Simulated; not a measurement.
Start of a relaxation of (BaSe)6/(SnTe)6 rock salt (001) superlattice on BaSe:

```yaml
crystal:
  lattice:
    - [4.70745, 0.00000, 0.00000]
    - [0.00000, 4.70745, 0.00000]
    - [0.00000, 0.00000, 38.62091]
  atoms:
    - { symbol: Ba, position: [0.00000, 0.00000, 0.00000] }
    - { symbol: Se, position: [0.50000, 0.50000, 0.00000] }
    - { symbol: Ba, position: [0.50000, 0.50000, 0.08619] }
    - { symbol: Se, position: [0.00000, 0.00000, 0.08619] }
    - { symbol: Ba, position: [0.00000, 0.00000, 0.17238] }
    - { symbol: Se, position: [0.50000, 0.50000, 0.17238] }
    - { symbol: Ba, position: [0.50000, 0.50000, 0.25857] }
    - { symbol: Se, position: [0.00000, 0.00000, 0.25857] }
    - { symbol: Ba, position: [0.00000, 0.00000, 0.34476] }
    - { symbol: Se, position: [0.50000, 0.50000, 0.34476] }
    - { symbol: Ba, position: [0.50000, 0.50000, 0.43095] }
    - { symbol: Se, position: [0.00000, 0.00000, 0.43095] }
    - { symbol: Sn, position: [0.00000, 0.00000, 0.51428] }
    - { symbol: Te, position: [0.50000, 0.50000, 0.51428] }
    - { symbol: Sn, position: [0.50000, 0.50000, 0.59476] }
    - { symbol: Te, position: [0.00000, 0.00000, 0.59476] }
    - { symbol: Sn, position: [0.00000, 0.00000, 0.67523] }
    - { symbol: Te, position: [0.50000, 0.50000, 0.67523] }
    - { symbol: Sn, position: [0.50000, 0.50000, 0.75571] }
    - { symbol: Te, position: [0.00000, 0.00000, 0.75571] }
    - { symbol: Sn, position: [0.00000, 0.00000, 0.83619] }
    - { symbol: Te, position: [0.50000, 0.50000, 0.83619] }
    - { symbol: Sn, position: [0.50000, 0.50000, 0.91667] }
    - { symbol: Te, position: [0.00000, 0.00000, 0.91667] }
```

These are PBE (plane waves to 420 eV, PAW) values and carry that method's errors. No spin–orbit coupling. Its k-point mesh 7×7×1, Fermi–Dirac width 0.01 eV.

Held fixed: cell quantities a, b, angles; free forces relaxed under 0.02 eV/Å.

Task: What does it relax into, and how much energy is released?

Result: The energy falls by 0.243 eV, and the end has space group P4/nmm, which the start had and the run cannot lower.

```yaml
crystal:
  lattice:
    - [4.70745, 0.00000, 0.00000]
    - [0.00000, 4.70745, 0.00000]
    - [0.00000, 0.00000, 39.27371]
  atoms:
    - { symbol: Ba, position: [0.00000, 0.00000, 0.00419] }
    - { symbol: Se, position: [0.50000, 0.50000, 0.00315] }
    - { symbol: Ba, position: [0.50000, 0.50000, 0.08820] }
    - { symbol: Se, position: [0.00000, 0.00000, 0.08867] }
    - { symbol: Ba, position: [0.00000, 0.00000, 0.17321] }
    - { symbol: Se, position: [0.50000, 0.50000, 0.17299] }
    - { symbol: Ba, position: [0.50000, 0.50000, 0.25773] }
    - { symbol: Se, position: [0.00000, 0.00000, 0.25796] }
    - { symbol: Ba, position: [0.00000, 0.00000, 0.34275] }
    - { symbol: Se, position: [0.50000, 0.50000, 0.34227] }
    - { symbol: Ba, position: [0.50000, 0.50000, 0.42675] }
    - { symbol: Se, position: [0.00000, 0.00000, 0.42780] }
    - { symbol: Sn, position: [0.00000, 0.00000, 0.51048] }
    - { symbol: Te, position: [0.50000, 0.50000, 0.51380] }
    - { symbol: Sn, position: [0.50000, 0.50000, 0.59368] }
    - { symbol: Te, position: [0.00000, 0.00000, 0.59211] }
    - { symbol: Sn, position: [0.00000, 0.00000, 0.67465] }
    - { symbol: Te, position: [0.50000, 0.50000, 0.67524] }
    - { symbol: Sn, position: [0.50000, 0.50000, 0.75630] }
    - { symbol: Te, position: [0.00000, 0.00000, 0.75570] }
    - { symbol: Sn, position: [0.00000, 0.00000, 0.83727] }
    - { symbol: Te, position: [0.50000, 0.50000, 0.83883] }
    - { symbol: Sn, position: [0.50000, 0.50000, 0.92046] }
    - { symbol: Te, position: [0.00000, 0.00000, 0.91715] }
```
